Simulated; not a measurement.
Start from Rh in the fcc (Cu type) structure (space group Fm-3m, No. 225; relaxed with 0.1 eV smearing).

```
Rh
1.0
    0.00000     1.91600     1.91600
    1.91600     0.00000     1.91600
    1.91600     1.91600     0.00000
Rh
1
Direct
  0.00000   0.00000   0.00000
```

Cartesian axes are those of the cell as printed.

Method: PBE, spin-orbit coupling left out.

For the base:

```
Property                         Value
-----------------------------  -------
Shortest interatomic distance  2.710 Å
```

Perturbation: the cell is compressed by 2.00 % along z with no lateral relaxation, atoms relaxed at fixed cell.

Question: What does the calculation give for the stress after the change?

Answer: The stress (xx, yy, zz, yz, xz, xy; compression positive) amounts to (3.9, 3.9, 8.7, 0.0, 0.0, 0.0) GPa.

Question: How does this affect the energy relative to the base?

Answer: The energy grows by 7.4 meV/atom.

Question: What happens to the shortest interatomic distance?

Answer: The shortest interatomic distance shrinks by 0.027 Å, from 2.710 Å to 2.683 Å.

The cells carry an imposed strain or load. Whether these cells are dynamically stable was not tested. The final runs are not spin-polarised.
